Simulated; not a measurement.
**Amorphous Si20P2O45**

A CHGNet melt-quench gave the starting glass, which DFT then relaxed. O atoms were pushed apart under 1.9 Å during the dynamics, to hinder bonds among them. The hot cell started wider than the set density and was brought back towards it in steps. It is the lowest in DFT energy of 2 quenches. It is a model cell: composition and starting density were chosen by hand, and all elements were melted together. No dispersion term was used.

Methods: PBE, scalar-relativistic without spin-orbit coupling; r2SCAN, scalar-relativistic without spin-orbit coupling. Geometry, pressure, stress and energy are those of the PBE run. Its sampling: a 2×2×2 Γ-centred mesh; Fermi-Dirac width 0.02 eV; no spin polarisation. Other functionals are single points at the zone centre (r2SCAN at 500 eV), free to take moments where seeds were set. At PBE the levels at the filled edge of the gap are localised (band-tail or defect states), and the nearest spread-out levels lie 5.5 eV apart at the zone centre.

| Quantity | Result |
|---|---|
| Number of atoms in the cell | 67 |
| Density (held, not predicted) | 2.15 g/cm³ |
| Volume per atom | 15.48 Å³ |
| Pressure on a 2×2×2 Γ-centred mesh | 1.98 GPa |
| Largest force and stress component on that mesh (the relaxation ran on the zone centre alone) | 0.02 eV/Å and 4.0 GPa |
| Energy relative to alpha cristobalite + P2O5 (Fdd2) (lowest mix at this level among the phases computed, not always the ambient ones) | 0.082 eV/atom |
| Level gap on a 2×2×2 Γ-centred mesh (PBE) | 4.63 eV |
| Level gap at the zone centre (PBE) | 4.63 eV |
| Level gap at the zone centre (r2SCAN) | 5.29 eV |

Bonds are counted up to Si-Si 2.60 Å, Si-P 2.55 Å, Si-O 2.04 Å, P-P 2.50 Å, P-O 2.08 Å, O-O 1.58 Å. Two cations that share two anions don't count as bonded, nor two that share one unless they lie closer than Si-Si 2.38 Å, Si-P 2.33 Å, P-P 2.29 Å.

```yaml
Mean coordination of Si by anions: 4.05 (19 with 4, 1 with 5)
Mean coordination of P by anions: 4.00 (2 with 4)
Mean coordination of O: 1.98 (1 with 1, 44 with 2)
Mean Si-O bond: 1.637 Å (spread 0.041 Å, 81 counted)
Mean P-O bond: 1.557 Å (spread 0.044 Å, 8 counted)
```

Its density started from a set value of 2.15 g/cm³. The quench (nominally 140 K/ps over its main leg) was far faster than any real one, so the model tends to hold more defects than a real film. Values belong to this one cell and scatter from quench to quench. The volume was held where the preparation left it, at a PBE pressure of 2.0 GPa. Stress components on the final sampling reach 4.0 GPa.
